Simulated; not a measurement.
Unnamed-code run on Cs2ZnFeC6N6 (P1, 16 atoms in the cell): self-consistent single point.

Method: PBE0, default PAW files made with PBE (plane waves; the unnamed code).

```
Cs2ZnFe(CN)6
1.0
    0.00000     5.22614     5.22614
    5.22614     0.00000     5.22614
    5.22614     5.22614     0.00000
Cs Zn Fe C N
2 1 1 6 6
Cartesian
  2.52289   2.65148   2.60956
  7.86867   7.82869   7.90110
  5.23024   5.27211   5.18196
  0.10352   0.03901   0.03220
  5.18647   8.57819   5.19866
  5.25804   1.84324   5.26793
  1.90083   5.17859   5.23076
  8.57239   5.26766   5.23692
  5.25508   5.25119   8.52383
  5.14884   5.19222   1.87684
  3.07353   5.22733   5.22050
  7.30925   5.15668   5.18764
  5.22388   3.09569   5.19731
  5.27065   7.38437   5.22742
  5.23402   5.22824   3.06981
  5.23375   5.19734   7.42961
```

Reference input (self-consistent single point, DFT, HSE06, plane waves, default PAW files made with PBE): basis.ecutwfc = 420 eV; kpoints.mp_grid.grid = 2 2 2; hamiltonian.xc = hse06; hamiltonian.pseudopotentials = {kind: paw} (the program's default PAW files); scf.occupations.method = fixed. This run's input differs from it in these lines:

Unnamed-code input:
```diff
@@ -28,3 +28,3 @@
 hamiltonian:
-  xc: hse06
+  xc: pbe0
   pseudopotentials: { kind: paw }
```

Log, with long lists cut:

```
   [... inner SCF lines left out ...]
SCF 1 stopped early in 5 iterations: F = -22951.613651 eV  dr2 = 5.45e-4
Functional: x = 0.75 pbe(κ = 0.804, μ = 0.2195149727645171) + 0.25 exact, c = pbe(β = 0.06672455060314922)
Exchange kernel: α = 0.2500, full range, Wigner–Seitz truncation, v(0) = 6012.0148 eV·Å³, q-mesh 2×2×2, nearest image of the exchange supercell L = 14.78 Å, …
SCF 2 stopped early in 10 iterations: F = -22957.397867 eV  dr2 = 1.81e-5
hybrid outer 1: dexx = +1.856e-1 eV, tail = 4.15e-4 eV
   [... lines left out ...]
hybrid outer 2: dexx = +7.489e-6 eV, tail = 3.63e-7 eV, Δε = 6.58e-3 eV (about 2.29e-4 eV left of the loop's levels), ΔF = 1.60e-2 eV/Å (tail 2.52e-3)
Exchange kernel: α = 0.2500, full range, Wigner–Seitz truncation, v(0) = 6012.0148 eV·Å³, q-mesh 2×2×2, nearest image of the exchange supercell L = 14.78 Å, …
SCF 4 converged in 2 iterations: F = -22957.398261 eV  dr2 = 4.21e-9
hybrid outer 3: dexx = +2.730e-8 eV, tail = 1.27e-8 eV, Δε = 2.07e-4 eV (about 4.99e-5 eV left of the loop's levels), ΔF = 7.63e-4 eV/Å (tail 6.85e-4)
the search or the solves at the SCF's close seem to have found levels that the self-consistency loop had missed (the run counts 3) …
hybrid SCF converged: 3 outer / 19 inner (+5 warm-up), last move |dexx| = 2.73e-8 eV, tail = 1.27e-8 eV
Stability not checked (fock_operator)
Free energy (F): -22957.398261 eV
Frozen-core exchange: fock
Internal energy: -22957.398261 eV  (E = F + TS)
E sigma→0 (E₀):  -22957.398261 eV
Fermi energy:    2.191719 eV
--- Forces (eV/Å), atoms counted from 1 ---
   [... lines left out ...]
  atom  16  N     -0.27598629    -0.29766849    -9.22331444
--- Stress (GPa, compression-positive) ---
       -6.559550      -0.299003      -0.069251
       -0.299003      -6.704776       0.537477
       -0.069252       0.537476       3.156547
  P = ⅓ Tr σ = -3.3693 GPa (-33.693 kbar)
  The stress holds the Pulay correction. Without it, at fixed plane waves, as pw.x and ABINIT print it: P = -3.6363 GPa
```

The run converged, with 24 iterations in all over 4 SCF loops. Against the reference run the pressure hardly changes (-3.31 to -3.37 GPa), the largest force goes from 9.529 to 9.477 eV/Å and the gap on the mesh goes from 5.243 to 6.012 eV.

The starting cell comes from a database of computed structures (which also holds hypothetical and non-ambient phases and stackings), without a prior relaxation at this level. Its atoms were displaced at random from the sites of space group no. 225. The pressure of about -3 GPa belongs to these displaced atoms, and doesn't by itself tell how far the cell is from its equilibrium volume. Forces in this geometry exceed 1 eV/Å. The unnamed code's pressure includes its estimate of the finite-basis (Pulay) stress.

Cost on one core of a shared machine: roughly 6 min.
